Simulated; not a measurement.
Spinel ZnAl2O4, treated with r²SCAN0 (PAW).

Input:

Input:
```yaml
crystal:
  lattice:
    - [0.0, 4.04415, 4.04415]
    - [4.04415, 0.0, 4.04415]
    - [4.04415, 4.04415, 0.0]
  atoms:
    - { symbol: Al, position: [0.625, 0.125, 0.625] }
    - { symbol: Al, position: [0.125, 0.625, 0.625] }
    - { symbol: Al, position: [0.625, 0.625, 0.125] }
    - { symbol: Al, position: [0.625, 0.625, 0.625] }
    - { symbol: Zn, position: [0.0, 0.0, 0.0] }
    - { symbol: Zn, position: [0.25, 0.25, 0.25] }
    - { symbol: O, position: [0.38946, 0.83162, 0.38946] }
    - { symbol: O, position: [0.41838, 0.86054, 0.86054] }
    - { symbol: O, position: [0.38946, 0.38946, 0.83162] }
    - { symbol: O, position: [0.86054, 0.41838, 0.86054] }
    - { symbol: O, position: [0.38946, 0.38946, 0.38946] }
    - { symbol: O, position: [0.86054, 0.86054, 0.86054] }
    - { symbol: O, position: [0.83162, 0.38946, 0.38946] }
    - { symbol: O, position: [0.86054, 0.86054, 0.41838] }
basis:
  ecutwfc: 520
  ecutrho_ratio: 4
  xc_grid: 3
kpoints:
  mp_grid: { grid: [6, 6, 6] }
  band_path: { path: [[0, 0, 0], [0.046875, 0.046875, 0.09375]], npoints: 1 }
hamiltonian:
  xc: r2scan0
  dispersion: none
  pseudopotentials: { kind: paw }
scf:
  occupations: { method: fermi_dirac, width: 0.01 }
  convergence: { dr2_threshold: 0.0000000014 }
output:
  forces: true
  stress: true
  eigenvalues: true
  write_bands: true
```

### Question
How many irreducible k-points, plane waves at Γ does the program set up, and what pressure does the run end with?

### Answer
16 irreducible k-points, 3527 plane waves at Γ; P = -4.70 GPa, so the cell is stretched on average and its volume would shrink at this level.

Excerpt of the program's output:

```
WARN output.stress: scf.exx.energy_threshold = 1e-6 eV is looser than the 1.4e-7 eV advised for a stress under a hybrid functional (1e-8 eV for each atom of …
Crystal: 14 atoms, lattice volume = 132.285 Å³
Basis set: ecut = 520 eV, 3527 PW (Γ), exchange–correlation on 135×135×135 points (27 copies of the dense FFT grid, shifted against one another)
Bands: 56, of which v1, the nominal top of the filled ones, is band 42 counted from 1 (41 counted from 0)
Symmetry: 48 space group operations
Space group: Fd-3m (ITA 227), of the structure as read, at distance tolerance 5.1e-5 Å
k-points: 16 of 216
Functional: x = r2scan, c = r2scan; τ floored in thin density (d = 2e-4 eV/Å³), warm-up for x = 0.75 r2scan + 0.25 exact, c = r2scan; τ floored in thin density (d = 2e-4 eV/Å³)
SCF iter   1: F=—  HF=-13380.887495 eV  |F-HF|=—  |Δ(HF+E_count)|=         —  Δρ=1.44e-2  dr2=1.65e-1  dr2_τ=7.36e-1
SCF iter   2: F=—  HF=-13381.461116 eV  |F-HF|=—  |Δ(HF+E_count)|=   5.74e-1  Δρ=5.12e-3  dr2=1.93e-2  dr2_τ=2.24e-3
  ...
Crystal: 14 atoms, lattice volume = 132.285 Å³
Initial density: handed on by an earlier stage of this run
Functional: x = 0.75 r2scan + 0.25 exact, c = r2scan; τ floored in thin density (d = 2e-4 eV/Å³)
Crystal: 14 atoms, lattice volume = 132.285 Å³
SCF iter   5: F=—  HF=-13375.343311 eV  |F-HF|=—  |Δ(HF+E_count)|=   3.10e-8  Δρ=3.61e-6  dr2=1.55e-8  dr2_τ=8.08e-10
SCF iter   6: F=-13375.343311 eV  HF=-13375.343311 eV  |F-HF|=7.37e-10  |Δ(HF+E_count)|=   1.67e-8  Δρ=1.17e-6  dr2=9.13e-10  dr2_τ=2.37e-11
SCF 3 converged in 6 iterations: F = -13375.343311 eV  dr2 = 9.13e-10
Free energy (F): -13375.343311 eV
Internal energy: -13375.343311 eV  (E = F + TS)
E sigma→0 (E₀):  -13375.343311 eV
Fermi energy:    9.104737 eV
--- Forces (eV/Å), atoms counted from 1 ---
  atom   1  Al    -0.00000000    -0.00000000     0.00000000
  atom   2  Al     0.00000000     0.00000000    -0.00000000
  atom   3  Al     0.00000000     0.00000000     0.00000000
  atom   4  Al     0.00000000     0.00000000     0.00000000
  atom   5  Zn     0.00000000     0.00000000    -0.00000000
  atom   6  Zn    -0.00000000     0.00000000    -0.00000000
  atom   7  O      0.02123342    -0.02123342     0.02123342
  atom   8  O      0.02123342    -0.02123342    -0.02123342
  atom   9  O      0.02123342     0.02123342    -0.02123342
  atom  10  O     -0.02123342     0.02123342    -0.02123342
  atom  11  O     -0.02123342    -0.02123342    -0.02123342
  atom  12  O      0.02123342     0.02123342     0.02123342
  atom  13  O     -0.02123342     0.02123342     0.02123342
  atom  14  O     -0.02123342    -0.02123342     0.02123342
--- Stress (GPa, compression-positive) ---
       -4.701574      -0.000000       0.000000
       -0.000000      -4.701574      -0.000000
        0.000000      -0.000000      -4.701574
  P = ⅓ Tr σ = -4.7016 GPa (-47.016 kbar)
```

The PAW data were made under PBE.

Note: cell and atoms aren't relaxed at this level (largest force component 0.02 eV/Å, pressure -4.7 GPa).

Cost on a shared machine: roughly 14 core-minutes.
